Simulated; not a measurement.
Consider the following.

End structure of the (115) surface of germanium, 2 pairs of surface atoms bonded, Cl on both atoms of one pair (paired Ge at depth 0.0 Å) alone (bottom of the slab: built like the top, H on every dangling bond, free):

```xyz
48
Lattice="8.1459 0.0000 0.0000 2.0365 10.5818 0.0000 0.0000 0.0000 30.5000" Properties=species:S:1:pos:R:3 pbc="T T T"
Ge     0.7647     0.0491     9.7091
Ge     3.2993     0.0228     9.7023
Ge     4.0105     2.2937    10.3889
Ge     8.2199     2.3214    10.4159
Ge     2.8035     6.7319    10.8003
Ge     5.3401     6.6900    10.8107
Ge     5.9904     8.9961    11.4787
Ge     2.1524     9.0238    11.4824
Ge     2.0580     2.8483    11.8004
Ge     6.1004     2.6687    11.7003
Ge     6.0825     5.0536    12.5483
Ge     2.0597     5.1733    12.5904
Ge     4.0783     9.4856    12.9757
Ge     8.1420     9.3645    12.7687
Ge     6.1105     1.1375    13.6655
Ge     2.0323     1.2604    13.7174
Ge     4.0729     5.4869    13.9726
Ge     8.1459     5.4869    13.9726
Ge     8.1459     7.8384    14.8039
Ge     4.0729     7.8384    14.8039
Ge     4.0729     1.5677    15.0811
Ge     8.1459     1.5677    15.0811
Ge     8.1459     3.9192    15.9124
Ge     4.0729     3.9192    15.9124
Ge     6.0900     8.2839    16.2410
Ge     2.0454     8.1647    16.1796
Ge     0.0318    -0.0506    16.9248
Ge     4.0639     0.0734    17.1091
Ge     6.1049     4.3979    17.3354
Ge     2.0172     4.1767    17.3331
Ge     1.9144     6.5363    18.1213
Ge     6.3664     6.7378    18.2704
Ge     6.2011     0.3610    18.4320
Ge     1.9459     0.5750    18.3846
Ge     1.4894     2.8606    19.4818
Ge     7.2086     2.6173    18.6959
Ge     8.2951     6.7635    19.9673
Ge     4.0737     7.2762    19.0534
Ge     3.3380     9.4185    20.0742
Ge     8.9188     9.2305    20.1552
H      2.2683    10.2403     8.3009
H      5.8541    10.2172     8.2879
H      4.0079     3.2426     9.1518
H      8.2223     3.2776     9.1846
H      2.2643     6.3346     9.3952
H      5.8308     6.3317     9.3772
Cl     4.2631     9.7695    22.0318
Cl     8.3433    10.0579    22.1202
```

Slab: 48 atoms, 14.4 Å thick at the start with caps and adatoms; k 4x3x1, smearing 0.025 eV, dipole-corrected; 8 atoms held, the rest relaxed; no symmetry held; no spin, no spin-orbit, no U. In PBE it lies 0.27 eV a 1x1 cell over the lowest computed structure of the same composition (2 pairs of surface atoms bonded, Cl on both atoms of one pair (paired Ge at depth 1.1 Å) alone).

Problem. Predict the gap of the slab on its k-mesh from PBE.

Solution. 0.36 eV

Problem. What highest filled level below the top vacuum level does PBE give?

Solution. 5.69 eV
